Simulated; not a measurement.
**Response to strain in ZnSiP2**

Consider ZnSiP2 in the chalcopyrite structure (space group I-42d, No. 122; a = 5.306 Å, c = 10.380 Å). Axes: x, y, z lie along a, b, c of the conventional cell.

Strains are applied to the cell and any free atomic positions relax.

Computed with LDA (plane waves to 420 eV, PAW, no spin-orbit coupling).

Notes on the quantities. energy relative to the base: free energy F.

```json
[
 {"change": "base", "band gap": "1.11 eV", "electron mass": "1.5 mₑ along c, 0.24 mₑ across (at Γ)", "energy relative to the base": "0 meV/atom", "volume per atom": "18.27 Å³"},
 {"change": "tensor shear ε_xz = +0.80 %", "band gap": "1.08 eV", "electron mass": "1.5 mₑ along z, 0.24 mₑ across (at Γ)", "energy relative to the base": "+1.1 meV/atom", "volume per atom": "18.27 Å³"},
 {"change": "tensor shear ε_xz = +1.60 %", "band gap": "1.01 eV", "electron mass": "1.4 mₑ along z, 0.24 mₑ across (at Γ)", "energy relative to the base": "+4.4 meV/atom", "volume per atom": "18.26 Å³"},
 {"change": "tensor shear ε_xz = +0.40 %", "band gap": "1.10 eV", "electron mass": "1.5 mₑ along z, 0.24 mₑ across (at Γ)", "energy relative to the base": "+0.3 meV/atom", "volume per atom": "18.27 Å³"},
 {"change": "tensor shear ε_xz = +1.20 %", "band gap": "1.05 eV", "electron mass": "1.5 mₑ along z, 0.24 mₑ across (at Γ)", "energy relative to the base": "+2.5 meV/atom", "volume per atom": "18.26 Å³"},
 {"change": "tensor shear ε_xz = +2.00 %", "band gap": "0.94 eV", "electron mass": "–", "energy relative to the base": "+6.9 meV/atom", "volume per atom": "18.26 Å³"}
]
```

Effective masses come from finite differences of ±0.01 Å⁻¹. Stability against distortions was not tested.

The program is a quantum-chemistry and plane-wave code.
